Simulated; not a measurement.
**Pulling apart fcc Pt on a (211) plane**

A periodic column of 15 atoms of fcc Pt on a (211) plane, 12.2 Å high with a cross-section of 19.30 Å², is opened rigidly by δ between two planes (Pt and Pt) that lie 0.81 Å apart in the crystal; no atom relaxes. E is the energy per area over the closed crystal. It reaches 3.65 J/m² at δ = 3.5 Å and 3.688 J/m² at 7 Å, which is taken as W, the work of separation into unrelaxed faces. Rose's binding relation, made for metals, has E = W·[1 - (1 + t)·exp(-t)] with t = δ/λ, so each row gives a t, and t should be a line through zero in δ. At large t a small error in W moves t much: 1 % in W is about 0.05 at t = 3. Calculation: PBE (plane waves to 420 eV, PAW). All rows share a 15×6×4 k mesh and Fermi-Dirac smearing of 0.1 eV (energies taken to zero smearing), without spin polarisation or spin-orbit coupling.

```
δ (Å)     t  E (J/m²)
-----  ----  --------
0.30   0.56     0.400
0.45   0.84     0.752
0.60   1.11     1.122
0.80   1.47     1.595
1.00   1.83     2.018
1.70      ?         ?
```

The 5 complete rows are fitted with a straight line, t against δ. With u = δ - 0.63, the rows have u = -0.33000, -0.18000, -0.03000, 0.17000, 0.37000. Means: u 0, t 1.162. About the means, the sum of products is 0.55770 and the sum of squares of u is 0.30800; the slope is their ratio. Least squares gives t = 1.162 + 1.811·u. Residuals (row less fit): -0.004, 0.004, 0.002, 0.000, -0.002; standard error 0.004 (degrees of freedom: 3). The slope gives λ = 0.55 Å, and the line's value at δ = 0 is 0.02, where the relation has zero. The relation's largest opening stress is W/(e·λ) = 3.688/(2.718 × 0.55) × 10 = 25 GPa; the steepest step between computed openings has 25 GPa.

**Question.** Estimate the missing t (δ = 1.70); what did the run itself give?

**Answer.** u = 1.07000, so t = 1.162 + 1.811 × 1.07000 = 3.100. The calculation gives 3.13, 0.030 above the prediction (1.2 % of the range of t in the table). The row lies outside the fitted rows, so this is an extrapolation.

 Openings of 0.15, 1.3, 2.2 and 2.8 Å were run too and aren't shown. Only series are tabulated where E rises all the way to W of 0.6 J/m² or more and the shown t lie near a line through zero, so the table doesn't show how often the relation holds.

In energy, the predicted t means E = 3.688 × [1 - (1 + 3.10)·exp(-3.10)] = 3.01 J/m², against 3.02 J/m² from the run.

Each row is one calculation, so residuals can be the form's limits or numerical noise.
